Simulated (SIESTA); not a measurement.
Band structure of GaSe (P6_3/mmc, 8 atoms in the cell).

```xyz
8
Lattice="3.7929 0.0000 0.0000 -1.8965 3.2848 0.0000 0.0000 0.0000 16.6148" Properties=species:S:1:pos:R:3 pbc="T T T"
Ga     0.0000     2.1899     2.9265
Ga     1.8965     1.0949    13.6883
Ga     1.8965     1.0949    11.2340
Ga     0.0000     2.1899     5.3809
Se     0.0000     2.1899    10.0708
Se     1.8965     1.0949     6.5441
Se     1.8965     1.0949     1.7633
Se     0.0000     2.1899    14.8515
```

Method of the run: SIESTA 5.4.2 with GGA PBE, numerical atomic orbitals DZP, PseudoDojo PBE standard norm-conserving potentials (rewritten from UPF to PSML).

Settings: XC.functional = GGA; XC.authors = PBE; potentials = PseudoDojo PBE standard; PAO.BasisSize = DZP; PAO.EnergyShift = 0.005 Ry; MeshCutoff = 350 Ry; kgrid.MonkhorstPack = 5 5 1; OccupationFunction = FD; ElectronicTemperature = 10 K; MaxSCFIterations = 150; SCF.Mixer.Method = Pulay; SCF.Mixer.Weight = 0.1; SCF.Mixer.History = 6; SCF.DM.Tolerance = 1.0E-04.

The starting cell comes from a database of computed structures (which also holds hypothetical and non-ambient phases and stackings), without a prior relaxation at this level. Its lattice was rescaled by a random factor within 2.5 % of one. Values carry the incompleteness of an atom-centred basis.

### Question
Predict the gap along the standard path and the places of the band edges.

### Answer
The gap along the path is 0.96 eV, direct at Γ to within 0.01 eV.

Levels in eV from the top of the valence band on the path, bands 55 to 59:
```
point     55     56     57     58    59
-----  -----  -----  -----  -----  ----
Γ      -1.22  -1.15  -1.15   0.00  0.96
M      -2.36  -2.11  -2.10  -1.77  1.43
K      -2.18  -2.18  -2.01  -2.01  1.93
A      -1.18  -1.18  -0.71  -0.71  1.48
L      -2.29  -2.29  -1.95  -1.95  1.67
H      -2.37  -2.37  -1.88  -1.88  2.10
```

Higher empty bands are left out: an atom-centred basis made for the valence describes them poorly.
